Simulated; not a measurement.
MgO: pressure 7.5 GPa

The reference is MgO in the wurtzite structure (space group P6_3mc, No. 186; a = 3.303 Å, c = 5.021 Å; a cell from a computed database, its experimental status unchecked).

One thing is altered: a hydrostatic pressure of 7.5 GPa.

Calculations: PBEsol, no spin-orbit coupling. k-mesh 11×11×7 (Γ-centred); smearing 0.05 eV (Fermi–Dirac).

| quantity | base | changed | shift |
|---|---|---|---|
| volume per atom | 11.86 Å³ | 10.53 Å³ | -1.33 Å³ |
| density | 2.82 g/cm³ | 3.18 g/cm³ | +0.36 g/cm³ |
| enthalpy H = E + PV relative to the base's energy | – | +0.45 eV/atom | – |
| band gap | 3.36 eV | 3.53 eV | +0.176 eV |
| gap character | direct at Γ | direct at Γ | – |
| electron mass | 0.34 mₑ (at Γ) | 0.39 mₑ along c, 0.34 mₑ across (at Γ) | – |
| valence-band top at Γ (three highest levels, from the VBM) | 0.00, -0.40, -0.40 eV | 0.00, -0.88, -0.88 eV | – |

At 7.5 GPa the cell is no longer wurtzite: it has become the flattened, centrosymmetric hexagonal form (P6_3/mmc, No. 194; a = 3.432 Å, c = 4.129 Å), with five neighbours per atom in place of four. The shifts in the table therefore include this change of structure, not compression alone. Load acts through the strain it causes; cell and atoms are relaxed under it. Effective masses come from finite differences of ±0.01 Å⁻¹. Stability against distortions was not tested. No other phases were tried under pressure. Along this pressure series the structure jumps between pressure 0.7 GPa and pressure 1.5 GPa; cells beyond that are another form of it. This is not the structure that MgO has at room temperature and ambient pressure. k-point labels follow each cell's own Brillouin zone.
